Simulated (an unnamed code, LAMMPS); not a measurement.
# Ge well of 12 atomic layers along [001] in random Si0.3Ge0.7, interfaces sharp

Cell 17.02 × 17.02 × 51.59 Å, Si120Ge528, 648 atoms. Prepared with Tersoff's 1989 multicomponent potential (SiCGe.tersoff) in LAMMPS: minimisation of the atoms in this fixed cell, which that potential leaves under a tension of 3.0 GPa. 

That structure was relaxed on in the same fixed cell with the unnamed code with PBE, support functions at accuracy medium on the grid of 370 eV. Basis: localised support functions (accuracy medium) on a full density matrix. k-points: zone centre alone; occupations: Fermi-Dirac, 0.010 eV; spin polarisation not allowed. Spin-orbit coupling is left out.

Q: What does DFT change in the classical atomic positions, at a fixed cell?

A: The energy falls by 0.5 meV an atom over 3 steps; atoms move by 0.025 Å root mean square, 0.06 Å at most.
```json
[
 {"quantity": "4-fold atoms (%)", "classical minimum": "100.0", "after DFT steps": "100.0"},
 {"quantity": "spread of bond angles (°)", "classical minimum": "0.9", "after DFT steps": "1.1"}
]
```
